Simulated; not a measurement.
Worked calculations on one periodic cell of amorphous Ti16O32: Ti16O32, 48 atoms, volume 610.5 Å³, made by a melt-quench on the CHGNet potential and relaxed with DFT. O atoms were pushed apart under 1.9 Å during the dynamics, to hinder bonds among them. It is a model cell: composition and starting density were chosen by hand, and all elements were melted together. Cycles of charging were run to anneal it. All values below come from PBE, scalar-relativistic without spin-orbit coupling (plane waves to 420 eV, PAW). Sampling: a 2×2×2 Γ-centred mesh; Fermi-Dirac width 0.02 eV; no spin polarisation. Its volume was relaxed, its shape was held as a cube, and it stands at a mean pressure of 0.1 GPa with stress components up to 2.5 GPa; the relaxation ran on one k-point at (1/4, 1/4, 1/4). Its density went from a set 3.76 to 3.48 g/cm³. The cell is small and was quenched far faster than a real film, so it is one sample of the glass.

Problem. Count formal charges (Ti +4, O -2). What does the count lead one to expect at the Fermi level, and what does the calculation give?

Solution. 16 × (+4) + 32 × (-2) = 0. The charges balance, so the anion-derived valence states can be full and a gap can open. On this mesh the highest filled and lowest empty level lie 2.61 eV apart, the PBE gap of this cell.

Four energies for an added electron at PBE on one k-point at (1/4, 1/4, 1/4) (charged cells in a uniform background, spin-polarised): neutral at the neutral geometry -58212.246 eV; charged at the neutral geometry -58203.620 eV; charged and relaxed -58203.756 eV; neutral at the charged geometry -58212.025 eV.

Problem. Find the two relaxation energies and their sum, the reorganisation energy.

Solution. On charging: -58203.620 − (-58203.756) = 0.136 eV. On discharging: -58212.025 − (-58212.246) = 0.221 eV. The sum is 0.357 eV. The carrier's level spreads over 10 of the 48 atoms' worth, so it counts as partly localised, most on one Ti atom with neighbours O 1.81 Å, O 1.91 Å, O 1.95 Å, O 1.95 Å, O 2.03 Å, O 2.26 Å (neutral geometry). The values are uncorrected: the image energy of a point charge in this cell, 2.84 × 14.40 / (2 × 8.5) = 2.4 eV before screening, is screened by electrons alone at the fixed geometry and by ions too after relaxing, and the carrier can be spread before it relaxes, so each term can be off by up to that value times 1/ε∞, some tenths of an eV. PBE's self-interaction favours spread-out carriers, so a hybrid can localise more.

Four energies for a hole at PBE on one k-point at (1/4, 1/4, 1/4) (charged cells in a uniform background, spin-polarised): neutral at the neutral geometry -58212.246 eV; charged at the neutral geometry -58218.011 eV; charged and relaxed -58218.319 eV; neutral at the charged geometry -58211.452 eV.

Problem. Find the two relaxation energies and their sum, the reorganisation energy.

Solution. On charging: -58218.011 − (-58218.319) = 0.308 eV. On discharging: -58211.452 − (-58212.246) = 0.794 eV. The sum is 1.102 eV. The carrier's level spreads over 4 of the 48 atoms' worth, so it counts as localised, most on one O atom with neighbours Ti 1.76 Å, Ti 1.92 Å (neutral geometry). The values are uncorrected: the image energy of a point charge in this cell, 2.84 × 14.40 / (2 × 8.5) = 2.4 eV before screening, is screened by electrons alone at the fixed geometry and by ions too after relaxing, and the carrier can be spread before it relaxes, so each term can be off by up to that value times 1/ε∞, some tenths of an eV. PBE's self-interaction favours spread-out carriers, so a hybrid can localise more.
